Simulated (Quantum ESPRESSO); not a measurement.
## Input and output of a self-consistent single point for ZnS (P6_3mc, 12 atoms in the cell) (Quantum ESPRESSO)

Level of theory: PBE, PSlibrary PAW (PBE) pseudopotentials (plane waves; Quantum ESPRESSO).

The input file:

```fortran
&CONTROL
  calculation = 'scf'
  prefix = 'zns'
  outdir = './out'
  pseudo_dir = './'
  verbosity = 'high'
  tprnfor = .true.
  tstress = .true.
/
&SYSTEM
  ibrav = 0
  nat = 12
  ntyp = 2
  ecutwfc = 50
  ecutrho = 300
  occupations = 'smearing'
  smearing = 'gauss'
  degauss = 0.0036749
/
&ELECTRONS
  conv_thr = 1.0d-10
  mixing_beta = 0.5
/
ATOMIC_SPECIES
Zn    65.3800  Zn.pbe-dn-kjpaw_psl.1.0.0.UPF
S     32.0600  S.pbe-n-kjpaw_psl.1.0.0.UPF
ATOMIC_POSITIONS {crystal}
Zn    0.3333333333    0.6666666667    0.8332600000
Zn    0.6666666667    0.3333333333    0.3332600000
Zn    0.6666666667    0.3333333333    0.6668600000
Zn    0.3333333333    0.6666666667    0.1668600000
Zn    0.0000000000    0.0000000000    0.4999400000
Zn    0.0000000000    0.0000000000    0.9999400000
S     0.3333333333    0.6666666667    0.9581200000
S     0.6666666667    0.3333333333    0.4581200000
S     0.6666666667    0.3333333333    0.7917100000
S     0.3333333333    0.6666666667    0.2917100000
S     0.0000000000    0.0000000000    0.6251100000
S     0.0000000000    0.0000000000    0.1251100000
K_POINTS {automatic}
4 4 1  0 0 0
CELL_PARAMETERS {angstrom}
   3.7291352054     0.0000000000     0.0000000000
  -1.8645676027     3.2295258221     0.0000000000
   0.0000000000     0.0000000000    18.2920900000
```

Output, abridged:

```
     file Zn.pbe-dn-kjpaw_psl.1.0.0.UPF: wavefunction(s)  4S 3D renormalized
     file S.pbe-n-kjpaw_psl.1.0.0.UPF: wavefunction(s)  3S 3P renormalized
     Message from routine setup:
     using ibrav=0 with symmetry is DISCOURAGED, use correct ibrav instead
     G-vector sticks info
     --------------------
     sticks:   dense  smooth     PW     G-vecs:    dense   smooth      PW
     Sum        1039     673    199               130529    70835   11081

     bravais-lattice index     =            0
     lattice parameter (alat)  =       7.0470  a.u.
     unit-cell volume          =    1486.6434 (a.u.)^3
     number of atoms/cell      =           12
     number of atomic types    =            2
     number of electrons       =       108.00
     number of Kohn-Sham states=           65
     kinetic-energy cutoff     =      50.0000  Ry
     charge density cutoff     =     300.0000  Ry
     scf convergence threshold =      1.0E-10
     mixing beta               =       0.5000
     number of iterations used =            8  plain     mixing
     Exchange-correlation= SLA  PW   PBX  PBC
                           (   1   4   3   4   0   0   0)

     crystal axes: (cart. coord. in units of alat)
               a(1) = (   1.000000   0.000000   0.000000 )
               a(2) = (  -0.500000   0.866025   0.000000 )
               a(3) = (   0.000000   0.000000   4.905183 )

     reciprocal axes: (cart. coord. in units 2 pi/alat)
               b(1) = (  1.000000  0.577350 -0.000000 )
               b(2) = (  0.000000  1.154701  0.000000 )
               b(3) = (  0.000000 -0.000000  0.203866 )

     ./Zn.pbe-dn-kjpaw_psl.1.0.0.UPF
     Pseudo is Projector augmented-wave + core cor, Zval = 12.0
     Shape of augmentation charge: PSQ
     Using radial grid of 1201 points,  6 beta functions with:
     Q(r) pseudized with 0 coefficients

     ./S.pbe-n-kjpaw_psl.1.0.0.UPF
   [... lines left out ...]
         6        Zn     tau(   6) = (  0.0000000  0.0000000  0.9999400  )
         7        S      tau(   7) = (  0.3333333  0.6666667  0.9581200  )
         8        S      tau(   8) = (  0.6666667  0.3333333  0.4581200  )
         9        S      tau(   9) = (  0.6666667  0.3333333  0.7917100  )
        10        S      tau(  10) = (  0.3333333  0.6666667  0.2917100  )
        11        S      tau(  11) = (  0.0000000  0.0000000  0.6251100  )
        12        S      tau(  12) = (  0.0000000  0.0000000  0.1251100  )

     number of k points=     4  Gaussian smearing, width (Ry)=  0.0037
                       cart. coord. in units 2pi/alat
        k(    1) = (   0.0000000   0.0000000   0.0000000), wk =   0.1250000
        k(    2) = (   0.0000000   0.2886751   0.0000000), wk =   0.7500000
        k(    3) = (   0.0000000  -0.5773503   0.0000000), wk =   0.3750000
        k(    4) = (   0.2500000   0.4330127   0.0000000), wk =   0.7500000

     Dense  grid:   130529 G-vectors     FFT dimensions: (  40,  40, 192)

     Smooth grid:    70835 G-vectors     FFT dimensions: (  32,  32, 160)

     Initial potential from superposition of free atoms

     starting charge     107.9784, renormalised to     108.0000
     Self-consistent Calculation

     iteration #  1     ecut=    50.00 Ry     beta= 0.50
     Davidson diagonalization with overlap

---- Real-time Memory Report at c_bands before calling an iterative solver
           474 MiB given to the printing process from OS
           149 MiB allocation reported by mallinfo(arena+hblkhd)
------------------
     ethr =  1.00E-02,  avg # of iterations =  4.2

     Threshold (ethr) on eigenvalues was too large:
     Diagonalizing with lowered threshold

     Davidson diagonalization with overlap

---- Real-time Memory Report at c_bands before calling an iterative solver
           551 MiB given to the printing process from OS
           182 MiB allocation reported by mallinfo(arena+hblkhd)
------------------
     ethr =  3.18E-04,  avg # of iterations =  3.2

     total energy              =   -1860.68587383 Ry
     estimated scf accuracy    <       0.34109223 Ry

     iteration #  2     ecut=    50.00 Ry     beta= 0.50
     Davidson diagonalization with overlap

   [... lines left out ...]
------------------
     ethr =  2.18E-05,  avg # of iterations =  9.5

     total energy              =   -1860.74571237 Ry
     estimated scf accuracy    <       0.00514544 Ry

   [... 8 blocks of this kind left out ...]

     iteration # 12     ecut=    50.00 Ry     beta= 0.50
     Davidson diagonalization with overlap

---- Real-time Memory Report at c_bands before calling an iterative solver
           586 MiB given to the printing process from OS
           217 MiB allocation reported by mallinfo(arena+hblkhd)
------------------
     ethr =  7.20E-13,  avg # of iterations =  5.2

     total energy              =   -1860.74629829 Ry
     estimated scf accuracy    <          3.2E-10 Ry

     iteration # 13     ecut=    50.00 Ry     beta= 0.50
     Davidson diagonalization with overlap

---- Real-time Memory Report at c_bands before calling an iterative solver
           586 MiB given to the printing process from OS
           217 MiB allocation reported by mallinfo(arena+hblkhd)
------------------
     ethr =  3.00E-13,  avg # of iterations =  2.0
     End of self-consistent calculation

          k = 0.0000 0.0000 0.0000 (  8795 PWs)   bands (ev):

    -6.8804  -6.6567  -6.6426  -6.1272  -6.1135  -5.8089   0.1676   0.1882
     0.1890   0.1942   0.1942   0.2147   0.2147   0.2431   0.2431   0.2830
     0.2830   0.2953   0.2980   0.2980   0.3084   0.3164   0.3164   0.7658
     0.7658   0.7692   0.7692   0.7837   0.7837   0.7902   0.7902   0.8169
     0.8169   0.8284   0.8284   0.9261   1.0814   2.6580   2.6747   5.0154
     5.0380   5.8279   5.8279   6.0471   6.0471   6.0527   6.0527   6.5326
     6.5326   6.5447   6.5447   6.7855   6.8163   6.8163   9.2511  10.1419
    10.2652  10.2853  10.4340  10.4352  13.0538  13.0539  13.1235  13.1500
    13.1894

     occupation numbers
     1.0000   1.0000   1.0000   1.0000   1.0000   1.0000   1.0000   1.0000
     1.0000   1.0000   1.0000   1.0000   1.0000   1.0000   1.0000   1.0000
     1.0000   1.0000   1.0000   1.0000   1.0000   1.0000   1.0000   1.0000
     1.0000   1.0000   1.0000   1.0000   1.0000   1.0000   1.0000   1.0000
     1.0000   1.0000   1.0000   1.0000   1.0000   1.0000   1.0000   1.0000
     1.0000   1.0000   1.0000   1.0000   1.0000   1.0000   1.0000   1.0000
     1.0000   1.0000   1.0000   1.0000   1.0000   1.0000   0.0000   0.0000
     0.0000   0.0000   0.0000   0.0000   0.0000   0.0000   0.0000   0.0000
     0.0000

          k = 0.0000 0.2887 0.0000 (  8876 PWs)   bands (ev):

    -6.4432  -6.2568  -6.2438  -5.8318  -5.8177  -5.5877   0.1110   0.1256
     0.1867   0.2361   0.2678   0.2712   0.2731   0.3002   0.3032   0.3153
     0.3296   0.3710   0.3978   0.4118   0.4200   0.4460   0.4617   0.6997
     0.7234   0.7576   0.7596   0.7744   0.7782   0.7846   0.8164   0.8170
     0.8329   0.8491   0.8631   1.0995   1.6121   2.6614   2.6901   3.6108
     3.6989   3.7223   4.3387   4.3773   4.4455   4.9891   5.2781   5.2912
     5.4450   5.6237   5.9339   5.9419   6.2425   6.3140  10.5560  10.7890
    11.1404  11.2033  11.3355  11.5503  12.0421  12.1707  12.8558  13.0273
    13.4565

     occupation numbers
     1.0000   1.0000   1.0000   1.0000   1.0000   1.0000   1.0000   1.0000
   [... lines left out ...]
     the Fermi energy is     8.6222 ev
!    total energy              =   -1860.74629829 Ry
   [... lines left out ...]

     convergence has been achieved in  13 iterations

     Forces acting on atoms (cartesian axes, Ry/au):

     atom    1 type  1   force =    -0.00000000   -0.00000000    0.00068316
     atom    2 type  1   force =     0.00000000    0.00000000    0.00068316
     atom    3 type  1   force =     0.00000000   -0.00000000    0.00075572
     atom    4 type  1   force =    -0.00000000   -0.00000000    0.00075572
     atom    5 type  1   force =     0.00000000    0.00000000    0.00119966
     atom    6 type  1   force =     0.00000000    0.00000000    0.00119966
     atom    7 type  2   force =     0.00000000    0.00000000   -0.00079312
     atom    8 type  2   force =     0.00000000    0.00000000   -0.00079312
     atom    9 type  2   force =     0.00000000    0.00000000   -0.00094514
     atom   10 type  2   force =     0.00000000    0.00000000   -0.00094514
     atom   11 type  2   force =     0.00000000    0.00000000   -0.00090029
     atom   12 type  2   force =     0.00000000    0.00000000   -0.00090029

     Total force =     0.003102     Total SCF correction =     0.000001

          total   stress  (Ry/bohr**3)                   (kbar)     P=       73.24
   0.00050798   0.00000000  -0.00000000           74.73        0.00       -0.00
   0.00000000   0.00050798  -0.00000000            0.00       74.73       -0.00
   0.00000000   0.00000000   0.00047758            0.00        0.00       70.25

   JOB DONE.
```

The run converged in 13 iterations.

The starting cell comes from a database of computed structures (which also holds hypothetical and non-ambient phases and stackings), without a prior relaxation at this level. Its lattice was rescaled by a random factor within 2.5 % of one. With a pressure of about 7 GPa the cell is away from its equilibrium volume at this level.

Cost on one core of a shared machine: roughly 90 s.
